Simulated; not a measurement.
**Br adatom on MgO(100)**

Model: MgO(100), 3x3 primitive surface cells, 3 layers, lowest layer fixed; cell 8.9 x 8.9 Å; about 4 Å thick over its heavy atoms, 18 atoms held. Calculation: PBE-D3(BJ) (plane waves to 420 eV, PAW). k mesh 1 x 1 x 1. Some slab states, those with an expected open shell, are spin-polarised and the others are not. No spin-orbit coupling. Slab thickness, cell and mesh are as stated and are not converged limits. All energies are electronic energies at 0 K, without vibrations. Relaxed states were reached from one prepared geometry each.

```csv
first placed at,ended nearest,nearby Mg (Å; the O below is not listed),energy over the lowest (eV)
hollow between MgMgOO,above O,"Mg 3.05, Mg 3.05",0.00
off-top between MgO,above O,"Mg 2.96, Mg 3.24, Mg 3.24",0.00
above O,above O,"Mg 3.22, Mg 3.23, Mg 3.23, Mg 3.23",0.00
```

At its lowest site the atom is bound by 1.36 eV against the free, spin-polarised atom. The sites were relaxed but not tested for imaginary modes.
